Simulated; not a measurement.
rock salt MgO, (001) cell, strained to AlN (held in plane at the lattice of AlN): strain -4.30 and -4.30 % in plane, +3.33 % along the normal after relaxing.

```xyz
4
Lattice="2.8783 0.0000 0.0000 0.0000 2.8783 0.0000 0.0000 0.0000 4.3951" Properties=species:S:1:pos:R:3 pbc="T T T"
Mg     0.0000     0.0000     0.0000
O      1.4392     1.4392     0.0000
Mg     1.4392     1.4392     2.1976
O      0.0000     0.0000     2.1976
```

Methods: PBE (plane waves to 420 eV, PAW); HSE06 (plane waves to 420 eV, PAW). Geometries and values that name no level are of the first. No spin–orbit coupling; PBE gaps are too small against experiment. Its k-point mesh 11×11×7, Fermi–Dirac width 0.01 eV. HSE06 ran on meshes of its own (7×7×5); its edges and gaps are taken over the mesh and over extra points off it, mostly where PBE has its edges.

All levels ran on one geometry.

```json
[
 {"level": "PBE", "mesh": "11×11×7", "gap (eV)": "4.88", "valence edge over the mean potential (eV)": "5.47", "conduction edge (eV)": "10.34"},
 {"level": "HSE06", "mesh": "7×7×5", "gap (eV)": "(withheld)", "valence edge over the mean potential (eV)": "(withheld)", "conduction edge (eV)": "(withheld)"}
]
```

Task: Some entries are withheld; supply them.

Result: 
- HSE06, gap (eV): 6.60
- HSE06, valence edge over the mean potential (eV): 4.24
- HSE06, conduction edge (eV): 10.84
